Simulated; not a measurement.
The parent structure is a hypothetical layered form of SiO₂ in the CdI2 type structure (space group P-3m1, No. 164; a = 2.6701 Å, c = 4.5090 Å).

The values are results of PBEsol-D3(BJ) (plane waves to 420 eV, PAW, spin-orbit coupling left out), not measurements.

One change was made to it. Results:

```tsv
quantity	base	after
gap between layers	–	2.66 Å
volume per atom	9.28 Å³	9.22 Å³
gap character (in this cell's own zone, which can be folded)	–	indirect, Γ–S₀ (32 % along) → Γ
band gap	6.28 eV	6.29 eV
energy relative to the base (σ→0)	0 meV/atom	-2 meV/atom
```

In the options, a₁ and a₂ are 60° apart. A layer shifted by (a₁+a₂)/3 from the one below has its lower O atoms directly above that layer's upper O atoms; one shifted by 2(a₁+a₂)/3 has its Si atoms there instead.

Question: Which of these changes matches the shifts?
A. one layer a cell, next layer shifted by 2(a₁+a₂)/3, start R-3m
B. two layers a cell, second shifted by (a₁+a₂)/3, start P-3m1
C. one layer a cell, next layer shifted by (a₁+a₂)/3, start R-3m

Answer: A, one layer a cell, next layer shifted by 2(a₁+a₂)/3, start R-3m. For comparison, the band gap in the other runs: one layer a cell, next layer shifted by (a₁+a₂)/3, start R-3m gives 6.33 eV; two layers a cell, second shifted by (a₁+a₂)/3, start P-3m1 gives 6.31 eV.

Gaps are Kohn–Sham eigenvalue differences; semilocal functionals usually give less than the measured gap. Relaxations can't break the symmetry they start with, and stability was not tested. Labels are those of the standard path for the cell's own space group.

The program is a quantum-chemistry and plane-wave code.
